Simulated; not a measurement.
Amorphous cells of 8 compositions: the gap between the highest filled and lowest empty level at the zone centre, by PBE and by a single point of r2SCAN on the same geometry (PBE, scalar-relativistic without spin-orbit coupling (plane waves to 420 eV, PAW); r2SCAN at 500 eV). The networks come from melt-quench runs on the CHGNet potential at compositions and starting densities chosen by hand, with anions pushed apart in the CHGNet dynamics, and DFT then relaxed them. The cells are small and were quenched far faster than real films, so single cells scatter. Defect or tail levels can set these gaps. The rows are the first to finish with both values and no moments.

```csv
cell,PBE gap x (eV),r2SCAN gap y (eV)
"A (Si48N60, 2.80 g/cm3)",0.69,0.93
"B (Si24C16N32, 2.59 g/cm3)",0.89,0.97
"C (Si34N36, 2.95 g/cm3)",1.02,1.24
"D (Al48O36N24, 3.03 g/cm3)",2.25,2.75
"E (Si45N60, 2.99 g/cm3)",2.85,3.31
"F (Hf18O30N4, 9.21 g/cm3)",3.14,3.53
"G (Si24O36N8, 2.30 g/cm3)",3.30,withheld
"H (Hf10Si10O31N6, 5.26 g/cm3)",3.53,3.95
```

**Question.** Fit a straight line through the 7 full rows and predict the withheld value for G (Si24O36N8, 2.30 g/cm3).

**Answer.** Means: x = 2.053, y = 2.383. Slope = Σ(Δx Δy) / Σ(Δx²) = 9.177 / 8.315 = 1.1; the r.m.s. residual is 0.085. Prediction: 2.383 + 1.1 × (3.30 − 2.053) = 3.76. The run gave 3.84, 0.08 above the line.
